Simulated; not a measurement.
## Unnamed-code run on FeRh (Pm-3m, 2 atoms in the cell): self-consistent single point

Method: LDA (PW92), default PAW files made with PBE (plane waves; the unnamed code).

This input was run:

Unnamed-code input:
```yaml
# FeRh
crystal:
  lattice:
    - [3.007050, 0.000000, 0.000000]
    - [0.000000, 3.007050, 0.000000]
    - [0.000000, 0.000000, 3.007050]
  atoms:
    - { symbol: Fe, position: [0.000000, 0.000000, 0.000000], spin: 4.0 }
    - { symbol: Rh, position: [0.500000, 0.500000, 0.500000], spin: 1.0 }
basis:
  ecutwfc: 420.0
kpoints:
  mp_grid: { grid: [11, 11, 11] }
hamiltonian:
  xc: lda
  pseudopotentials: { kind: paw }
magnetization:
  spin_polarized: true
scf:
  occupations: { method: gaussian, width: 0.1 }
output:
  forces: true
  eigenvalues: true
  stress: true
```

Output, abridged:

```
WARN dft: RAYON_NUM_THREADS=1 ignored (pool sized by the plan → 1); use --threads N
Pseudopotentials: kind: paw
Pseudopotential: Fe, paw, valence charge 16
Pseudopotential: Rh, paw, valence charge 17
Crystal: 2 atoms, lattice volume = 27.191 Å³
Basis set: ecut = 420 eV, 515 PW (Γ)
Bands: 23, of which v1, the nominal top of the filled ones, is band 17 counted from 1 (16 counted from 0)
Symmetry: 48 space group operations
Space group: Pm-3m (ITA 221), of the structure as read, at distance tolerance 3.0e-5 Å
k-points: 56 of 1331
PAW frozen core: Fe, regenerated for the run's functional, and the local potential with it
PAW frozen core: Rh, regenerated for the run's functional, and the local potential with it
Initial density: superposition of atomic densities (chi_scale 0.1, normalization cell)
Starting moments: Σ|m| = 5 μB on 2 of 2 sites
Initial wavefunctions: pseudopotential atomic-orbital guess
Eigensolver: davidson
Functional: x = slater, c = lda
SCF iter   1: F=—  HF=-10699.171186 eV  |F-HF|=—  |Δ(HF+E_count)|=         —  Δρ=6.36e-2 (↑6.14e-2 ↓6.36e-2)  dr2=3.01e0  dr2_m=2.80e-1  M=4.274 μB ∫|m|=4.283 μB  β_m=0.30  ethr=3.10e-3  ⟨swp⟩=4.8  Hψ=9789  notcnv=0
Mixer restart at iter 1: flushing history
all-band conjugate gradients solve this SCF's bands
preconditioner: auto → none
SCF iter   2: F=—  HF=-10698.391037 eV  |F-HF|=—  |Δ(HF+E_count)|=   7.80e-1  Δρ=4.44e-2 (↑3.19e-2 ↓4.44e-2)  dr2=1.15e0  dr2_m=1.32e-1  M=4.293 μB ∫|m|=4.310 μB  β_m=0.51  ethr=3.10e-3  ⟨swp⟩=2.1  Hψ=4157  notcnv=0  defer=133
SCF iter   3: F=—  HF=-10698.299035 eV  |F-HF|=—  |Δ(HF+E_count)|=   9.20e-2  Δρ=2.48e-2 (↑2.48e-2 ↓1.71e-2)  dr2=4.19e-1  dr2_m=6.49e-3  M=4.283 μB ∫|m|=4.320 μB  β_m=0.41  ethr=3.10e-3  ⟨swp⟩=2.6  Hψ=4247  notcnv=0  defer=133
SCF iter   4: F=—  HF=-10698.223172 eV  |F-HF|=—  |Δ(HF+E_count)|=   7.59e-2  Δρ=1.16e-2 (↑6.34e-3 ↓1.16e-2)  dr2=2.30e-2  dr2_m=1.43e-2  M=4.239 μB ∫|m|=4.278 μB  β_m=0.52  ethr=1.27e-3  ⟨swp⟩=2.4  Hψ=4474  notcnv=0  defer=127
SCF iter   5: F=—  HF=-10698.263494 eV  |F-HF|=—  |Δ(HF+E_count)|=   4.03e-2  Δρ=4.10e-3 (↑1.50e-3 ↓4.10e-3)  dr2=2.70e-3  dr2_m=1.86e-3  M=4.213 μB ∫|m|=4.259 μB  β_m=0.64  ethr=6.96e-5  ⟨swp⟩=2.4  Hψ=4627  notcnv=0  defer=126
SCF iter   6: F=—  HF=-10698.268462 eV  |F-HF|=—  |Δ(HF+E_count)|=   4.97e-3  Δρ=1.21e-3 (↑6.92e-4 ↓1.21e-3)  dr2=3.97e-4  dr2_m=1.27e-4  M=4.206 μB ∫|m|=4.254 μB  β_m=0.66  ethr=8.20e-6  ⟨swp⟩=1.6  Hψ=3155  notcnv=0  defer=126
SCF iter   7: F=—  HF=-10698.268807 eV  |F-HF|=—  |Δ(HF+E_count)|=   3.45e-4  Δρ=2.74e-4 (↑2.43e-4 ↓2.74e-4)  dr2=1.77e-6  dr2_m=1.61e-5  M=4.203 μB ∫|m|=4.252 μB  β_m=0.83  ethr=1.20e-6  ⟨swp⟩=2.1  Hψ=3607  notcnv=0  defer=126
SCF iter   8: F=—  HF=-10698.268816 eV  |F-HF|=—  |Δ(HF+E_count)|=   9.77e-6  Δρ=6.96e-5 (↑6.96e-5 ↓1.88e-5)  dr2=1.13e-6  dr2_m=2.68e-7  M=4.203 μB ∫|m|=4.252 μB  β_m=0.91  ethr=5.37e-9  ⟨swp⟩=2.0  Hψ=4450  notcnv=0  defer=126
SCF iter   9: F=—  HF=-10698.268817 eV  |F-HF|=—  |Δ(HF+E_count)|=   1.34e-7  Δρ=2.46e-5 (↑7.86e-6 ↓2.46e-5)  dr2=3.35e-7  dr2_m=2.51e-8  M=4.203 μB ∫|m|=4.252 μB  β_m=0.94  ethr=3.41e-9  ⟨swp⟩=2.3  Hψ=3942  notcnv=0  defer=126
SCF iter  10: F=—  HF=-10698.268817 eV  |F-HF|=—  |Δ(HF+E_count)|=   8.16e-9  Δρ=1.27e-6 (↑8.14e-7 ↓1.27e-6)  dr2=1.19e-9  dr2_m=4.73e-11  M=4.203 μB ∫|m|=4.252 μB  β_m=0.94  ethr=1.01e-9  ⟨swp⟩=2.1  Hψ=3459  notcnv=0  defer=126
SCF iter  11: F=-10698.268817 eV  HF=-10698.268817 eV  |F-HF|=1.53e-10  |Δ(HF+E_count)|=  1.47e-10  Δρ=4.81e-7 (↑2.75e-7 ↓4.81e-7)  dr2=1.79e-10  dr2_m=8.44e-12  M=4.203 μB ∫|m|=4.252 μB  ethr=3.62e-12  ⟨swp⟩=4.3  Hψ=8302  notcnv=0
SCF 1 converged in 11 iterations: F = -10698.268817 eV  dr2 = 1.79e-10
SCF converged after 11 iterations
Magnetization: 4.2027 μB (18.6014 up, 14.3986 down)
Absolute magnetization: 4.2519 μB (∫|ρ↑−ρ↓|, with the PAW one-centre terms)
Spin contamination: 0.0445 ħ² per cell (⟨S²⟩ above its minimum at these occupations)
Per-site moments (μB) at R_I (Å): [(3.1496483853950137, 1.0742249473106236), (1.0086565610164404, 1.0742249473106236)]
Free energy (F): -10698.268817 eV
Harris-Foulkes:  -10698.268817 eV  (|F-HF|=1.53e-10)
Internal energy: -10698.257273 eV  (E = F + TS)
E sigma→0 (E₀):  -10698.263045 eV
Entropy (-TS):   -0.011543 eV (-5.772 meV/atom)
Fermi energy:    18.761689 eV
--- Per-component energies (eV) ---
  E_band       = -357.778342
  E_kinetic    = 918.126160
  E_local      = -3841.312887  (includes V_loc(G=0)·N_el)
  E_nonlocal   = 588.082841
  E_hartree    = 1489.951868
  E_xc         = -335.573224
  E_vxc        = -426.919562  (∫ρ·V_xc dr)
  E_paw        = -4771.637313  (= ΣΔE_a)
  E_vpaw       = -575.659679  (= ΣTr[D̂ρ^β])
  E_aug_tail   = 0.001562  (compensation charges beyond the density's cutoff)
  E_ewald      = -4746.920298
  E_core_change = 1.024018  (= ΣΔE_core)
  E_smearing   = -0.011543  (= −TS)
  E_closure    = -0.000000  (closes the sum)
  Σ components = -10698.268817   (vs F -10698.268817, Δ=0.00e0)
--- Forces (eV/Å), atoms counted from 1 ---
  atom   1  Fe    -0.00000000     0.00000000     0.00000000
  atom   2  Rh     0.00000000     0.00000000     0.00000000
  max |Σ_I F_I| component: 8.55e-30 eV/Å
--- Stress (GPa, compression-positive) ---
      -14.989398       0.000000       0.000000
        0.000000     -14.989398       0.000000
        0.000000       0.000000     -14.989398
  P = ⅓ Tr σ = -14.9894 GPa (-149.894 kbar)
  The stress holds the Pulay correction. Without it, at fixed plane waves, as pw.x and ABINIT print it: P = -15.0925 GPa
--- Band table (eV; the first three rows and the last of 112) ---
  k-point 0 ↑: bands = ["-69.6845", "-59.9527", "-36.0801", "-36.0801", "-36.0801", "-27.8559", "-27.8559", "-27.8559", "10.3840", "13.0532", "13.0532", "15.4385", "15.4385", "15.4385", "16.9980", "16.9980", "18.4254", "18.4254", "18.4254", [...]
  k-point 1 ↑: bands = ["-69.6843", "-59.9520", "-36.0824", "-36.0798", "-36.0798", "-27.8662", "-27.8554", "-27.8554", "10.5472", "13.1256", "13.1469", "15.4395", "15.4395", "15.4852", "16.9125", "17.0331", "18.2392", "18.2392", "18.3690", [...]
  k-point 2 ↑: bands = ["-69.6838", "-59.9503", "-36.0887", "-36.0789", "-36.0789", "-27.8938", "-27.8541", "-27.8541", "11.0197", "13.3386", "13.4017", "15.4509", "15.4509", "15.6203", "16.6633", "17.1325", "17.7745", "17.7745", "18.2077", [...]
  k-point 55 ↓: bands = ["-66.1850", "-59.1488", "-32.7207", "-32.7203", "-32.7203", "-27.1684", "-27.1684", "-27.1679", "14.8095", "14.8954", "14.8954", "17.1445", "17.1456", "17.1456", "19.1438", "19.1438", "19.8677", "19.8677", "26.0167", [...]
```

The run converged in 11 iterations.

The starting cell comes from a database of computed structures (which also holds hypothetical and non-ambient phases and stackings), without a prior relaxation at this level. Its lattice was rescaled by up to half a per cent. The magnetic order is ferromagnetic, as set by the typed start. FeRh's low-temperature phase is antiferromagnetic, with Fe moments that alternate between neighbouring cells, so this two-atom cell cannot hold it. With a pressure of about -15 GPa the cell is away from its equilibrium volume at this level. The unnamed code's pressure includes its estimate of the finite-basis (Pulay) stress.
